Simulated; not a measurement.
SiC (zinc blende; 3C polytype), cell Si32C32, with the crystal as the starting point, held near 7 GPa [in the run: it stayed crystalline; mean temperature 311 K (target 300 K)]; MD at a mean temperature of 311 K and a mean pressure of 7.1 GPa, 2.2 ps sampled (in preparation the cell's shape was held), k-points: Γ only, no spin polarisation or spin-orbit coupling.

Prepared at the same level. Nuclei are classical, so zero-point motion is missing. On the run's last frame a denser k-mesh moved the forces by 0.036 eV/Å rms, the static pressure by -0.27 GPa and the free energy by -64 meV/atom, which is about how far such values are converged. Warnings of the run: stress scf threshold loose, symmetry auto disabled.

Question: Predict the C-Si-C angle; Kohn-Sham gap at the supercell's Γ point, along the run; density from the program with PBE.

Answer: 
The C-Si-C angle is mean 109°, spread 3°, most frequent near 110° and the Kohn-Sham gap at the supercell's Γ point, along the run is mean 1.11 eV, spread 0.02, from 1.04 to 1.19 eV. The density is 3.25 g/cm³.
